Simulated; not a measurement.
## VSi2 under a change: isotropic strain −0.68 %

The parent structure is VSi2 (space group P6_222, No. 180; a = 4.531 Å, c = 6.325 Å; weakly magnetic (sensitive to the mesh)).

Modification: every lattice vector is shortened by 0.68 %; the atoms relax in the strained cell.

Method: r2SCAN (PAW, without spin-orbit coupling). k-mesh 12×12×8 (Γ-centred); smearing 0.05 eV (Fermi–Dirac).

The space group remains P6_222 (No. 180) and the shortest interatomic distance decreases by 0.016 Å to 2.448 Å. The pressure (mean of the normal stresses, compression positive) goes from zero to 4.0 GPa and the band gap is still zero. The magnetic state goes from weakly magnetic (sensitive to the mesh) to non-magnetic.

Final structure:

```xyz
9
Lattice="4.4999 0.0000 0.0000 -2.2499 3.8970 0.0000 0.0000 0.0000 6.2816" Properties=species:S:1:pos:R:3 pbc="T T T"
V      2.2499     0.0000     0.0000
V      1.1250     1.9485     2.0939
V     -1.1250     1.9485     4.1878
Si     0.0000     1.2682     0.0000
Si     3.4016     0.6341     2.0939
Si     1.1517     3.2629     4.1878
Si     2.2499     2.6288     0.0000
Si    -1.1517     3.2629     2.0939
Si     1.0983     0.6341     4.1878
```

The magnetic state is the one reached from the starting moments; the real material's order can differ, and small cells can't hold many antiferromagnetic ones. No phonon test of stability was made. Starting moments died away, wholly or in part, for isotropic strain −0.68 % and the base; another magnetic solution may exist.
